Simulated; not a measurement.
# A computed series for NbN: pressure series

Consider NbN in the rock salt structure (space group Fm-3m, No. 225).

```xyz
2
Lattice="0.0000 2.2056 2.2056 2.2056 0.0000 2.2056 2.2056 2.2056 0.0000" Properties=species:S:1:pos:R:3 pbc="T T T"
N      0.0000     0.0000     0.0000
Nb     2.2056     2.2056     2.2056
```

Cell and atoms are relaxed at each pressure.

Calculations: r2SCAN, spin-orbit coupling left out.

```tsv
pressure (GPa)	volume per atom (Å³/atom)
-2	10.798
-1	10.763
0	10.730
4.2	10.595
9	?
18	10.207
30	9.921
45	9.614
60	9.348
```

Problem. Fit the third-order Birch–Murnaghan form P(V) = (3B₀/2)[(V₀/V)^(7/3) − (V₀/V)^(5/3)]·[1 + (3/4)(B₀′ − 4)((V₀/V)^(2/3) − 1)] (squares taken in P) to the rows shown and predict the withheld row.

Solution. Least squares on the printed values gives V₀ = 10.730 Å³/atom, B₀ = 324 GPa, B₀′ = 4.3; this predicts 10.452 Å³/atom, and the run gives 10.451 Å³/atom, in agreement.

Measured bulk modulus of NbN: 292 GPa (temperature not stated; as listed in arXiv:1102.4063); the computed value is for a static lattice, so the two differ by thermal effects too.

Load acts through the strain it causes; cell and atoms are relaxed under it. Stability against distortions was not tested. No other phases were tried under pressure. The final runs are not spin-polarised.
